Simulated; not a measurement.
```
CELL_PARAMETERS angstrom
      6.18573    -0.00011     0.06900
      0.00008     4.37426     0.00208
      1.65225    -2.05369    24.93138
ATOMIC_POSITIONS crystal
  C  0.94785 0.65989 0.08174
  C  0.28441 0.33477 0.08328
  C  0.61705 0.99608 0.08390
  C  0.03803 0.33808 0.08254
  C  0.37051 0.00603 0.08401
  C  0.69965 0.66414 0.08120
  C  0.29999 0.81487 0.03681
  C  0.62852 0.45807 0.02932
  C  0.96026 0.12797 0.03768
  C  0.37440 0.48311 0.03182
  C  0.71992 0.14191 0.03576
  C  0.05851 0.82862 0.03757
  C  0.58603 0.04672 0.18477
  C  0.91909 0.71330 0.18438
  C  0.25295 0.38101 0.18456
  C  0.66952 0.71319 0.18412
  C  0.00323 0.38079 0.18451
  C  0.33580 0.04776 0.18490
  C  0.93476 0.18901 0.13400
  C  0.26857 0.85868 0.13435
  C  0.60177 0.52108 0.13300
  C  0.01827 0.85730 0.13384
  C  0.35214 0.52517 0.13374
  C  0.68552 0.18843 0.13422
  C  0.22109 0.42788 0.28596
  C  0.55441 0.09440 0.28595
  C  0.88760 0.76106 0.28595
  C  0.30429 0.09456 0.28601
  C  0.63775 0.76103 0.28584
  C  0.97113 0.42790 0.28598
  C  0.57028 0.57030 0.23504
  C  0.90354 0.23731 0.23527
  C  0.23678 0.90447 0.23540
  C  0.65358 0.23712 0.23532
  C  0.98687 0.90425 0.23526
  C  0.32025 0.57110 0.23525
  C  0.85586 0.80853 0.38751
  C  0.18930 0.47506 0.38735
  C  0.52279 0.14177 0.38717
  C  0.93938 0.47532 0.38752
  C  0.27265 0.14174 0.38720
  C  0.60607 0.80861 0.38731
  C  0.20514 0.95152 0.33662
  C  0.53854 0.61798 0.33658
  C  0.87185 0.28483 0.33672
  C  0.28853 0.61826 0.33664
  C  0.62193 0.28471 0.33658
  C  0.95513 0.95155 0.33672
  C  0.49139 0.18940 0.48806
  C  0.82377 0.85595 0.48942
  C  0.15724 0.52196 0.48886
  C  0.57463 0.85659 0.48886
  C  0.90776 0.52315 0.48940
  C  0.24099 0.18842 0.48809
  C  0.84020 0.33228 0.43835
  C  0.17331 0.99863 0.43780
  C  0.50678 0.66532 0.43798
  C  0.92324 0.99908 0.43835
  C  0.25691 0.66568 0.43800
  C  0.59049 0.33217 0.43777
  C  0.12213 0.57321 0.59160
  C  0.45392 0.23128 0.58554
  C  0.79147 0.90002 0.59201
  C  0.21759 0.23749 0.58568
  C  0.54543 0.90144 0.59164
  C  0.87600 0.57523 0.59190
  C  0.47414 0.71106 0.53914
  C  0.80871 0.38015 0.54103
  C  0.13910 0.04508 0.53906
  C  0.56143 0.38035 0.53902
  C  0.89055 0.04724 0.54103
  C  0.22630 0.71443 0.53910
  C  0.43843 0.76798 0.64137
  C  0.19756 0.75337 0.64117
  C  0.29095 0.29697 0.71832
  C  0.79065 0.29750 0.71890
  C  0.01703 0.82534 0.77930
  C  0.52561 0.82576 0.77952
  C  0.75453 0.35552 0.84324
  C  0.25031 0.35557 0.84293
  C  0.48270 0.87833 0.90233
  C  0.98225 0.88687 0.90376
  C  0.28485 0.35501 0.97912
  C  0.70949 0.44640 0.96663
  Ti 0.28942 0.79937 0.72247
  Ti 0.78842 0.79962 0.72367
  Ti 0.56449 0.27640 0.66131
  Ti 0.05329 0.26394 0.66108
  Ti 0.75165 0.85557 0.84108
  Ti 0.25143 0.85353 0.84187
  Ti 0.02225 0.32609 0.78165
  Ti 0.51835 0.32732 0.78154
  Ti 0.21992 0.90376 0.95857
  Ti 0.71765 0.90785 0.95982
  Ti 0.48496 0.37920 0.90221
  Ti 0.97220 0.38642 0.90290
```

The first 72 atoms are the substrate (C-dia), the rest the film (TiC-rs).

Computed with PBE (plane waves to 420 eV, PAW). No spin–orbit coupling; the runs are not spin-polarised; PBE gaps are too small against experiment. Its k-point mesh 4×6×1, Fermi–Dirac width 0.05 eV.

**Question.** Describe the bonding at the interfaces and give the barriers.

**Answer.** A periodic stack without vacuum, rock-salt TiC (1 1 0) on diamond (1 1 0) (film strained to the substrate, started from cuts of the bulks and a machine-learned relaxation; slabs C72 and C12Ti12, which can lie off the formulas): substrate slab C72, film C12Ti12, surface cells [[-1, 2], [-1, -1]] and [[0, 2], [-1, 0]], film strained by +1.0 and +1.0 %, outermost planes C/C and CTi/CTi as cut, which need not be the usual terminations and can put a slab off its formula.
The interface area is 27.1 Å² and the period is 24.91 Å. The heights between the nearest atoms of the two slabs at the two interfaces is 1.22 and 1.25 Å and the C–Ti contacts across the interfaces within 1.22 times the sum of covalent radii comes out as 13, mean 2.40 Å. The C–C contacts across the interfaces within 1.22 times the sum of covalent radii is 4, mean 1.55 Å and the hole barrier (PBE, at the middle of a substrate layer that carries a field) comes out as 0.53 eV. The electron barrier (PBE, at the middle of a substrate layer that carries a field) comes out as 3.60 eV. The slope of the mean potential energy in the substrate is -2.5 MV/cm × e.
